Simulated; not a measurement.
**Pressure series in BP**

The parent structure is BP in the zinc blende structure (space group F-43m, No. 216).

```
BP
1.0
    0.00000     2.26828     2.26828
    2.26828     0.00000     2.26828
    2.26828     2.26828     0.00000
P B
1 1
Direct
  0.75000   0.75000   0.75000
  0.00000   0.00000   0.00000
```

Cell and atoms are relaxed at each pressure.

The values are results of r2SCAN/PAW, scalar-relativistic without spin-orbit coupling, not measurements.

Notes on the quantities. enthalpy: H = E + PV relative to the base's energy.

```tsv
variant	width of the top valence band	band gap	enthalpy
base	5.74 eV	1.41 eV	–
pressure −2 GPa	5.67 eV	1.43 eV	-0.15 eV/atom
pressure −1 GPa	5.71 eV	1.42 eV	-0.07 eV/atom
pressure 1.8 GPa	[?]	1.40 eV	+0.13 eV/atom
pressure 4.2 GPa	[?]	1.38 eV	+0.30 eV/atom
pressure 9 GPa	6.04 eV	1.34 eV	+0.64 eV/atom
pressure 18 GPa	[?]	1.28 eV	+1.25 eV/atom
pressure 30 GPa	[?]	1.19 eV	+2.03 eV/atom
pressure 45 GPa	6.92 eV	1.10 eV	+2.96 eV/atom
pressure 60 GPa	7.21 eV	1.00 eV	+3.84 eV/atom
```

Question: Fill in the withheld entries from the trend.

Answer: 
- pressure 1.8 GPa, width of the top valence band: 5.80 eV
- pressure 4.2 GPa, width of the top valence band: 5.88 eV
- pressure 18 GPa, width of the top valence band: 6.29 eV
- pressure 30 GPa, width of the top valence band: 6.59 eV

Load acts through the strain it causes; cell and atoms are relaxed under it. Whether these cells are dynamically stable was not tested. Competing high-pressure phases were not computed.
